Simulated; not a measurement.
Base system: AlCr2C (space group P6_3/mmc, No. 194; non-magnetic).

```
CELL_PARAMETERS angstrom
      2.84033     0.00000     0.00000
     -1.42017     2.45980     0.00000
      0.00000     0.00000    12.70477
ATOMIC_POSITIONS crystal
  Al 0.33333 0.66667 0.75000
  Al 0.66667 0.33333 0.25000
  Cr 0.33333 0.66667 0.08428
  Cr 0.66667 0.33333 0.58428
  Cr 0.66667 0.33333 0.91572
  Cr 0.33333 0.66667 0.41572
  C  0.00000 0.00000 0.00000
  C  0.00000 0.00000 0.50000
```

Cartesian axes are those of the cell as printed.

Method: DFT with PBE, PAW potentials and a 420 eV plane-wave cutoff, no SOC.

Strains are applied to the cell and any free atomic positions relax; under biaxial strain the out-of-plane vector relaxes too.

One change was made to it. Results:

```csv
quantity,base,after
volume per atom,11.10 Å³,11.32 Å³
"pressure (mean of the normal stresses, compression positive)",0.0 GPa,-3.5 GPa
band gap,zero,zero
```

**Question.** Name the change that was made.
(A) tensor shear ε_xz = −0.98 %
(B) biaxial strain +2.51 %, plane normal [001], relaxed out of plane
(C) biaxial strain +1.45 %, plane normal [001], relaxed out of plane
(D) strain tensor (xx, yy, zz, yz, xz, xy) = (−1.69, +0.47, +1.97, +0.13, −0.01, +0.13) %

**Answer.** C, biaxial strain +1.45 %, plane normal [001], relaxed out of plane. For comparison, the pressure in the other runs: strain tensor (xx, yy, zz, yz, xz, xy) = (−1.69, +0.47, +1.97, +0.13, −0.01, +0.13) % gives -1.3 GPa; biaxial strain +2.51 %, plane normal [001], relaxed out of plane gives -5.8 GPa; tensor shear ε_xz = −0.98 % gives 0.1 GPa.

Without a gap, meshes like the base's 19×19×4 leave anisotropic stresses uncertain by several tenths of a GPa, and small strain energies with them. Stability against distortions was not tested. Seeded moments were not kept for the base. All final runs are without spin polarisation.
